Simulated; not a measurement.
ZnF2: axis ratio against pressure

ZnF2 (rutile, P4_2/mnm, 12.197 Å³/atom at rest, c along z) under hydrostatic pressure, with the cell free. PBE in a plane-wave DFT program (PAW, default set), 420 eV, 7×7×10 Γ-centred mesh, Fermi-Dirac smearing 0.05 eV; ions are relaxed within the symmetry of each cell.

Here P stands for pressure and y for c/a.

```
pressure (GPa)    c/a
--------------  -----
-2.0            0.656
-1.0            0.659
0.0             0.661
0.9             0.663
2.1             0.665
4.5             0.669
9.0                 ?
```

Question: Fit y against P with a straight line, and predict the withheld value at P = 9.0.

Answer: Means: P 0.75000, y 0.6622. About the means, the sum of products is 0.052950 and the sum of squares of P is 27.095; the slope is their ratio. Least squares gives y = 0.6607 + 0.00195·P. Residuals (row less fit): -0.0008, 0.0003, 0.0003, 0.0005, 0.0002, -0.0005; standard error 0.0006 (degrees of freedom: 4). At the withheld row, y = 0.6607 + 0.00195 × 9.0 = 0.6782. The calculation gives 0.675, 0.0032 below the prediction (16.8 % of the range of y over all 7 rows, the withheld one included). The row lies outside the fitted rows, so this is an extrapolation. The residuals are negative at both ends and positive between, so the fitted rows already bend below a straight line.

One order more, fitted to all 7 runs of the series, follows each within 0.001, so the miss is the next term of a smooth law. Other structures, which can take over under pressure, weren't tried. Rows are the converged runs of the series near zero and its far end; series whose fitted rows scatter by over a few per cent of the range, as at a crossing or softening among them, aren't shown in this form. Most that stay on the fit to the last digits aren't either.
